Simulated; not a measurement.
The parent structure is ZnInGaO$_{4}$ (space group R3m, No. 160; a = 3.3150 Å, c = 25.7543 Å (hexagonal axes)).

The change: Sb takes the place of In on all its sites, then cell and atoms are relaxed.

Levels (PAW, earlier PAW set): PBEsol (420 eV, no spin-orbit coupling); PBEsol+SOC (420 eV, with spin-orbit coupling).

The geometry is relaxed with PBEsol.

| Property | Result |
|---|---|
| PBEsol smallest direct gap | 1.84 eV |
| PBEsol gap character | indirect, H₀ → T |
| PBEsol band gap | 0.30 eV |

With PBEsol+SOC at the same geometry, the smallest direct gap shrinks by 0.03 eV (1.84 eV → 1.81 eV); the gap character stays indirect, H₀ → T (H₂ is the same point by symmetry); the band gap shrinks by 0.03 eV to 0.27 eV.

Single points use the geometry relaxed with PBEsol. Differences between runs with and without spin-orbit coupling are approximate. With Sb present, leaving out spin-orbit coupling can change the band edges. Stability against distortions was not tested. As relaxed here, ZnGaSbO4 is a hypothetical phase, not in the database extracts checked. The zero or small gap of ZnGaSbO4 can change with the level of theory.
